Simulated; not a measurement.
```
CELL_PARAMETERS angstrom
      4.01929     0.00000     0.00000
      0.00000     4.01929     0.00000
      0.00000     0.00000    31.49046
ATOMIC_POSITIONS crystal
  Sr 0.00000 0.00000 0.99904
  O  0.50000 0.50000 0.99900
  Ti 0.50000 0.50000 0.06079
  O  0.50000 0.00000 0.06080
  O  0.00000 0.50000 0.06080
  Sr 0.00000 0.00000 0.12246
  O  0.50000 0.50000 0.12248
  Ti 0.50000 0.50000 0.18422
  O  0.50000 0.00000 0.18422
  O  0.00000 0.50000 0.18422
  Sr 0.00000 0.00000 0.24595
  O  0.50000 0.50000 0.24595
  Ti 0.50000 0.50000 0.30768
  O  0.50000 0.00000 0.30768
  O  0.00000 0.50000 0.30768
  Sr 0.00000 0.00000 0.36944
  O  0.50000 0.50000 0.36942
  Ti 0.50000 0.50000 0.43111
  O  0.50000 0.00000 0.43109
  O  0.00000 0.50000 0.43109
  Sr 0.00000 0.00000 0.49285
  O  0.50000 0.50000 0.49290
  Ti 0.50000 0.50000 0.55438
  O  0.50000 0.00000 0.55354
  O  0.00000 0.50000 0.55354
  Ba 0.00000 0.00000 0.61824
  O  0.50000 0.50000 0.61841
  Ti 0.50000 0.50000 0.68210
  O  0.50000 0.00000 0.68207
  O  0.00000 0.50000 0.68207
  Ba 0.00000 0.00000 0.74595
  O  0.50000 0.50000 0.74595
  Ti 0.50000 0.50000 0.80979
  O  0.50000 0.00000 0.80982
  O  0.00000 0.50000 0.80982
  Ba 0.00000 0.00000 0.87366
  O  0.50000 0.50000 0.87348
  Ti 0.50000 0.50000 0.93752
  O  0.50000 0.00000 0.93836
  O  0.00000 0.50000 0.93836
```

Level of theory: PBE (plane waves to 420 eV, PAW). Spin–orbit coupling is left out; the runs are not spin-polarised; PBE gaps are too small against experiment. Its k-point mesh 6×6×1, Fermi–Dirac width 0.01 eV.

Question: This cell holds two materials in layers. Name them, and give its gap.

Answer: A (001) superlattice of 5 unit cells of SrTiO3 and 3 of BaTiO3 (both in the cubic perovskite type), in-plane lattice that of BaTiO3; the cell holds Sr5O24Ti8Ba3 (BaTiO3 held in this type, which need not be the stable form; untilted and non-polar, as the cell's symmetry holds it, where a distortion can lie lower).
* **strain of bulk SrTiO3 held on this lattice, in plane and along the normal**: +2.10 %, then -1.23 %
* **PBE gap of the superlattice over the mesh and listed points off it**: 1.72 eV
